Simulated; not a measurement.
Base system: PbI2 in the CdI2 type structure (space group P-3m1, No. 164; a = 4.5603 Å, c = 7.0557 Å).

Computed with r2SCAN+rVV10, PAW, 500 eV (no spin-orbit coupling), earlier PAW set.

For the base:

The band gap is 2.59 eV.

Now apply this change: a free-standing slab of 1 layer (3 atoms, 3 a layer) is cut normal to the stacking axis, with 15 Å of vacuum and the in-plane cell relaxed.

**Question.** What does the calculation give for the band gap after the change?

**Answer.** The band gap increases by 0.37 eV (2.59 eV → 2.96 eV).

**Question.** Estimate the effect on the gap character.

**Answer.** The gap character is indirect, K–Γ (67 % along) → Γ.

With I and Pb present, leaving out spin-orbit coupling can change the band edges. No phonon test of stability was made.
